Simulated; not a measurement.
Surface energy of the (20-23) surface of hcp Zr in its 1x1 cell, outermost plane spacing 0.18 Å in the ideal cut, worked from total energies, which count from the potentials' own zero.

The numbers are results of PBE (plane waves to 420 eV, PAW), not measurements.

Model: 20-atom slab, 10.0 Å thick at the start (thin: gaps and levels are the slab's own), 12x3x1 mesh, Fermi-Dirac 0.1 eV, dipole correction, all atoms relaxed; held to the part of the start's symmetry that mesh and held atoms allow; no spin, no spin-orbit, no U.

```json
[
 {"quantity": "slab, Zr20", "value": "-83667.8588 eV"},
 {"quantity": "bulk cell, Zr2, on the slab's in-plane mesh", "value": "-8367.6699 eV"},
 {"quantity": "area of one face", "value": "43.060 Å²"}
]
```

Q: What surface energy follows, as the mean over the slab's two faces?

A: the slab holds N = 10 bulk cells, so E(slab) − N·E(bulk) = 8.840 eV. Divided by 2A = 86.12 Å² this is 102.6 meV/Å², and with 1 eV/Å² = 16.02 J/m², γ = 1.64 J/m².
